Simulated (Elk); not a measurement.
Elk run on a sheet of GaAs (2 atoms in the cell): self-consistent single point.

Computed with PBE, all-electron FP-LAPW, Elk's shipped species files, LAPW+lo basis in Elk.

The change in words: lattice scaled in the plane by 0.97. Reference geometry:
```
GaAs
1.0
    3.84422     0.00000     0.00000
   -1.92211     3.32919     0.00000
    0.00000     0.00000    14.00000
Ga As
1 1
Direct
  0.66667   0.33333   0.50000
  0.33333   0.66667   0.50000
```

Reference input (self-consistent single point, DFT, PBE, all-electron FP-LAPW, Elk's shipped species files, LAPW+lo basis): xctype = 20; rgkmax = 7.5; stype = 3; swidth = 0.00367493 Ha; ngridk = 5 5 1; gmaxvr = 14 1/bohr; nxoapwlo = 1; rmtscf = 0.82. This run's input differs from it in these lines:

```diff
@@ -25,8 +25,8 @@
 scale
-  7.264527786
+  7.046591463
 
 avec
-    1.0000000000    0.0000000921    0.0000000000
-   -0.5000000797    0.8660253577    0.0000000000
-    0.0000000000    0.0000000000    3.6418286950
+    1.0000000000    0.0000001579    0.0000000000
+   -0.5000001368    0.8660253248    0.0000000000
+    0.0000000000    0.0000000000    3.7544628328
```

Log, with long lists cut:

```
│ Self-consistent loop started │
│ Loop number : 1 │
 total energy                :     -4210.35213797
│ Loop number : 2 │
 total energy                :     -4210.31434179
RMS change in Kohn-Sham potential (target) :   0.1567325128     (  0.1000000000E-05)
Absolute change in total energy (target)   :   0.3779618607E-01 (  0.1000000000E-03)
│ Loop number : 3 │
 total energy                :     -4210.20357050
RMS change in Kohn-Sham potential (target) :   0.1542004977     (  0.1000000000E-05)
Absolute change in total energy (target)   :   0.1202203383     (  0.1000000000E-03)
│ Loop number : 4 │
   [... lines left out ...]
Absolute change in total energy (target)   :   0.1671625087E-03 (  0.1000000000E-03)
│ Loop number : 24 │
 total energy                :     -4205.30156669
RMS change in Kohn-Sham potential (target) :   0.4581139613E-05 (  0.1000000000E-05)
Absolute change in total energy (target)   :   0.3066519639E-04 (  0.1000000000E-03)
│ Loop number : 25 │
 total energy                :     -4205.30153634
RMS change in Kohn-Sham potential (target) :   0.9574253528E-06 (  0.1000000000E-05)
Absolute change in total energy (target)   :   0.3801401999E-04 (  0.1000000000E-03)
Convergence targets achieved

│ Loop number : 26 │

Energies :
 Fermi                       :    -0.579341140883E-01
 total energy                :     -4205.30154048

Density of states at Fermi energy :   0.7759344352E-03
 (states/Hartree/unit cell)

Estimated indirect band gap :   0.9443829058E-01
 from k-point      7 to k-point      7
Estimated direct band gap   :   0.9443829058E-01
 at k-point      7

Charges :
 core                        :    36.00000000
 valence                     :    28.00000000
 interstitial                :    4.668118173
 muffin-tins (core leakage)
  species :    1 (Ga)
   atom    1                 :    28.90162065     (  0.7326950906E-02)
  species :    2 (As)
   atom    1                 :    30.43026118     (  0.2005797742E-02)
 total in muffin-tins        :    59.33188183
 total calculated charge     :    63.98273972
 total charge                :    64.00000000
 error                       :   0.1726027539E-01

│ Self-consistent loop stopped │
```

The run converged in 26 iterations. The count includes the last loop, which Elk runs after its targets are met. Against the reference run the free energy rises by 241 meV/atom and the gap on the mesh goes from 1.704 to 2.570 eV.

The starting cell was generated: these elements placed on a structure prototype, without a prior relaxation; it need not be a known phase or ordering of this composition. Its lattice was rescaled in the plane by a random factor within 2.5 % of one. For this run, on top of that: lattice scaled in the plane by 0.97. Values depend on the basis (sphere radii, cutoffs, local orbitals), which need not be converged.

Cost on one core of a shared machine: roughly 4 min.
